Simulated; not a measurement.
Level of theory: PBE (plane waves to 420 eV, PAW).

Electrostatic potential energy of an electron, averaged over planes parallel to the surface, in eV from the Fermi level, for the (112) surface of TaAs in its 1x1 cell (cut with top plane 2 As, bottom plane 2 Ta), outermost plane spacing 0.37 Å in the ideal cut:

(z (Å), V (eV)): (3.79, 3.93); (4.08, 3.93); (4.38, 3.93); (4.67, 3.93); (4.96, 3.92); (5.25, 3.91); (5.54, 3.88); (5.83, 3.83); (6.12, 3.71); (6.42, 3.47); (6.71, 2.96); (7.00, 1.89); (7.29, -0.45); (7.58, -4.47); (7.88, -7.85); (8.17, -10.58); (8.46, -12.11); (8.75, -10.68); (9.04, -6.44); (9.33, -3.50); (9.62, -4.33); (9.92, -7.92); (10.21, -11.96); (10.50, -11.87); (10.79, -8.26); (11.08, -5.13); (11.38, -3.56); (11.67, -2.66); (11.96, -3.66); (12.25, -8.12); (12.54, -12.07); (12.83, -12.11); (13.12, -9.56); (13.42, -6.78); (13.71, -4.06); (14.00, -2.62); (14.29, -4.81); (14.58, -9.60); (14.88, -12.59); (15.17, -11.04); (15.46, -7.66); (15.75, -5.10); (16.04, -3.03); (16.33, -2.24); (16.62, -5.11); (16.92, -10.12); (17.21, -12.51); (17.50, -11.13); (17.79, -8.34); (18.08, -5.84); (18.38, -3.72); (18.67, -4.20); (18.96, -7.48); (19.25, -11.30); (19.54, -11.37); (19.83, -7.73); (20.12, -4.36); (20.42, -2.44); (20.71, -0.39); (21.00, 2.19); (21.29, 3.45); (21.58, 4.01); (21.88, 4.26); (22.17, 4.38); (22.46, 4.42); (22.75, 4.45); (23.04, 4.46); (23.33, 4.46); (23.62, 4.46); (23.92, 4.46); (24.21, 4.46)

Slab: 24 atoms, As12Ta12, 11.7 Å thick at the start; k 8x6x1, smearing 0.1 eV, dipole-corrected; all atoms relaxed; symmetry of the start imposed; no spin, no spin-orbit, no U.

The surface cell has an area of 31.14 Å². What dipole along the normal does the step between the two vacuum levels imply?

the top vacuum level lies 0.53 eV above the bottom one; p = −ε₀ A ΔV (ε₀ = 0.005526 e/(V·Å)) gives -0.09 e·Å a cell.
